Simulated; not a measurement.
Worked example: self-consistent single point of Cr₃CdTe₄ (P-43m, 8 atoms in the cell) in the unnamed code.

Method of the run: PBEsol, PAW files made with PBE (plane waves; the unnamed code).

```xyz
8
Lattice="6.3428 0.0000 0.0000 0.0000 6.3428 0.0000 0.0000 0.0000 6.3428" Properties=species:S:1:pos:R:3 pbc="T T T"
Cr     0.0000     3.1714     3.1714
Cr     3.1714     0.0000     3.1714
Cr     3.1714     3.1714     0.0000
Cd     0.0000     0.0000     0.0000
Te     1.6622     1.6622     1.6622
Te     1.6622     4.6806     4.6806
Te     4.6806     4.6806     1.6622
Te     4.6806     1.6622     4.6806
```
Moments meant for the start (each program seeds them in its own way; μB, in the order of the atoms Cr Cr Cr Cd Te Te Te Te): 3.0 3.0 3.0 0.0 0.0 0.0 0.0 0.0.

Reference input (self-consistent single point, DFT, PBEsol, plane waves, PAW files made with PBE): basis.ecutwfc = 420 eV; kpoints.mp_grid.grid = 3 3 3; hamiltonian.xc = pbesol; hamiltonian.pseudopotentials = {kind: paw} (the program's default PAW files); magnetization.spin_polarized = true; scf.occupations.method = gaussian; scf.occupations.width = 0.136 eV. This run's input differs from it in these lines:

Unnamed-code input:
```diff
@@ -16,3 +16,3 @@
 basis:
-  ecutwfc: 420.0 eV
+  ecutwfc: 545.0 eV
 kpoints:
```

The program printed (abridged):

```
SCF iter   1: F=—  HF=-45837.649856 eV  |F-HF|=—  |Δ(HF+E_count)|=         —  Δρ=4.97e-2 (↑1.45e-2 ↓4.97e-2)  dr2=8.46e0  dr2_m=1.62e0  M=11.998 μB ∫|m|=12.318 μB  β_m=0.30  ethr=3.10e-3  ⟨swp⟩=8.9  Hψ=2756  notcnv=0
Mixer restart at iter 1: flushing history
all-band conjugate gradients solve this SCF's bands
preconditioner: auto → Kerker (q_TF=auto, 2.426 Å⁻¹)
spin=Collinear: Kerker preconditioning applied to the charge; magnetization (m = ρ↑ − ρ↓) channel mixes plain (no charge-response kernel on spin).
   [... lines left out ...]
SCF iter  12: F=—  HF=-45836.715504 eV  |F-HF|=—  |Δ(HF+E_count)|=   2.72e-7  Δρ=3.45e-6 (↑3.45e-6 ↓3.01e-6)  dr2=3.11e-7  dr2_m=7.21e-10  M=12.000 μB ∫|m|=13.061 μB  β_m=0.98  ethr=1.44e-9  ⟨swp⟩=2.0  Hψ=956  notcnv=0  defer=56
SCF iter  13: F=-45836.715504 eV  HF=-45836.715504 eV  |F-HF|=1.17e-8  |Δ(HF+E_count)|=   1.83e-8  Δρ=1.48e-6 (↑1.48e-6 ↓1.41e-6)  dr2=5.13e-8  dr2_m=6.67e-11  M=12.000 μB ∫|m|=13.061 μB  ethr=7.94e-11  ⟨swp⟩=12.1  Hψ=3103  notcnv=0
SCF 1 converged in 13 iterations: F = -45836.715504 eV  dr2 = 5.13e-8
Magnetization: 12.0000 μB (69.0000 up, 57.0000 down)
Absolute magnetization: 13.0749 μB (∫|ρ↑−ρ↓|, with the PAW one-centre terms)
Spin contamination: 0.3360 ħ² per cell (⟨S²⟩ above its minimum at these occupations)
Per-site moments (μB) at R_I (Å): [(3.5759386656937577, 1.1159073141930917), (3.575938665693762, 1.1159073141930917), (3.575938665693758, 1.1159073141930917), (0.05287069144812953, 1.1875874002191775), (-0.09870464410525473, 1.1159073141930917), [...]
Free energy (F): -45836.715504 eV
Internal energy: -45836.660646 eV  (E = F + TS)
E sigma→0 (E₀):  -45836.688075 eV
Entropy (-TS):   -0.054858 eV (-6.857 meV/atom)
Fermi energy:    7.365992 eV
--- Forces (eV/Å), atoms counted from 1 ---
  atom   1  Cr    -0.00000000    -0.00000000     0.00000000
   [... lines left out ...]
  atom   8  Te    -0.01141072     0.01141072    -0.01141072
--- Stress (GPa, compression-positive) ---
       -2.392666       0.000000      -0.000000
        0.000000      -2.392666       0.000000
       -0.000000       0.000000      -2.392666
  P = ⅓ Tr σ = -2.3927 GPa (-23.927 kbar)
  The stress holds the Pulay correction. Without it, at fixed plane waves, as pw.x and ABINIT print it: P = -2.3973 GPa
```

The run converged in 13 iterations. Against the reference run the free energy falls by 1.1 meV/atom, the pressure stays at -2.39 GPa, the largest force moves little (0.019 to 0.020 eV/Å) and the size of the net moment stays at 1.50 μB/atom.

The starting cell comes from a database of computed structures (which also holds hypothetical and non-ambient phases and stackings), without a prior relaxation at this level. Its lattice was rescaled by a random factor within 2.5 % of one. The magnetic order is the one reached from the typed start; others were not searched systematically. The unnamed code's pressure includes its estimate of the finite-basis (Pulay) stress.

Cost on one core of a shared machine: roughly 50 s.
